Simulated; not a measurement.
Fluorite AuAl2, treated with r²SCAN (plane waves, PAW).

Settings: plane-wave cutoff 600 eV, 18×18×18 k mesh, Fermi–Dirac smearing of a width set by the program, scalar-relativistic PAW data made under PBE.

Computed at the level's own relaxed cell.

Hill averages of the elastic tensor: K = 118.3 GPa, G = 44.6 GPa. Volume 18.091 Å³/atom, mean atomic mass 83.643 u.

Question: Work out the density, the sound velocities of a polycrystal and the elastic Debye temperature, and Pugh's ratio at this level.

Answer: ρ = 1.66054 × 83.643/18.091 = 7.677 g/cm³. v_l = √[(K + 4G/3)/ρ] = 4.812 km/s and v_t = √(G/ρ) = 2.410 km/s. The mean follows from 3/v_m³ = 1/v_l³ + 2/v_t³: v_m = 2.703 km/s. Θ_D = (ħ/k_B) v_m (6π²/V)^(1/3) = 76.38 K Å s/km × 2.703 × 1.4848 Å⁻¹ = 307 K, counting all atoms of the cell. K/G = 2.65, to be set beside Pugh's rough bound of 1.75 between brittle and ductile metals.
